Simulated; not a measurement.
Base system: Ta in the bcc (W type) structure (space group Im-3m, No. 229; relaxed with 0.1 eV smearing).

```
Ta
1.0
   -1.66030     1.66030     1.66030
    1.66030    -1.66030     1.66030
    1.66030     1.66030    -1.66030
Ta
1
Cartesian
  0.00000   0.00000   0.00000
```

Cartesian axes are those of the cell as printed.

Level of theory: PBE, PAW, cutoff 420 eV, scalar-relativistic without spin-orbit coupling, earlier PAW set.

Strains are applied to the cell and any free atomic positions relax; under biaxial strain the out-of-plane vector relaxes too; under stress the whole cell relaxes.

One change was made to it. Results:

```json
[
 {"quantity": "energy relative to the base (free energy F)", "base": "0 meV/atom", "after": "+0.4 meV/atom"},
 {"quantity": "volume per atom", "base": "18.31 Å³", "after": "18.34 Å³"}
]
```

### Question
Which change produced these results?
A. biaxial strain −4.13 %, plane normal [110], relaxed out of plane
B. uniaxial strain ε_zz = −1.28 %
C. uniaxial stress, 1 GPa tension along x
D. isotropic strain +2.04 %

### Answer
C, uniaxial stress, 1 GPa tension along x. For comparison, the energy relative to the base in the other runs: uniaxial strain ε_zz = −1.28 % gives +2.5 meV/atom; biaxial strain −4.13 %, plane normal [110], relaxed out of plane gives +60 meV/atom; isotropic strain +2.04 % gives +39 meV/atom.

Stability under load was not tested beyond the relaxation. All final runs are without spin polarisation.
